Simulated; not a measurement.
# fcc Al (1 1 1) on rock-salt LiF (1 1 1) (film strained to the substrate, faces as cut)

A periodic stack without vacuum, fcc Al (1 1 1) on rock-salt LiF (1 1 1) (film strained to the substrate, faces as cut): substrate slab F5Li6, film Al4, surface cells [[-1, 1], [-1, 0]] and [[0, -1], [1, -1]], film strained by +0.7 and +0.7 %, faces Li/Li and Al/Al as cut (like faces can put a slab off its formula).

The start was prepared with a machine-learned potential, and the result is one local minimum, with the in-plane cell held and forces under 0.04 eV/Å; the film can end far from its bulk form.

The numbers are results of PBE (plane waves to 420 eV, PAW), not measurements. No spin–orbit coupling; the runs are not spin-polarised; PBE gaps are too small against experiment. Its k-point mesh 12×12×1, Fermi–Dirac width 0.05 eV.

The interface area comes out as 7.2 Å² and the period is 23.51 Å. The gaps between the outermost planes at the two interfaces is 2.41 and 2.41 Å, the Al–Li contacts across the interfaces within 1.22 times the sum of covalent radii comes out as 6, mean 2.92 Å and the hole barrier (PBE) is 6.44 eV. The electron barrier (PBE) is 2.39 eV.

```
CELL_PARAMETERS angstrom
      2.87649     0.00074    -0.03309
      1.43847     2.49078     0.05603
      1.76696     1.72803    23.54791
ATOMIC_POSITIONS crystal
  F  0.58741 0.61670 0.10024
  F  0.92031 0.85040 0.20017
  F  0.25164 0.08541 0.30008
  F  0.58197 0.32153 0.39999
  F  0.91207 0.55800 0.49990
  Li 0.91856 0.00255 0.05046
  Li 0.25456 0.23327 0.15032
  Li 0.58627 0.46742 0.25021
  Li 0.91693 0.70316 0.35007
  Li 0.24699 0.93986 0.44995
  Li 0.57722 0.17664 0.54979
  Al 0.24451 0.74097 0.65213
  Al 0.57726 0.97596 0.75118
  Al 0.90975 0.21228 0.84895
  Al 0.24493 0.44459 0.94803
```
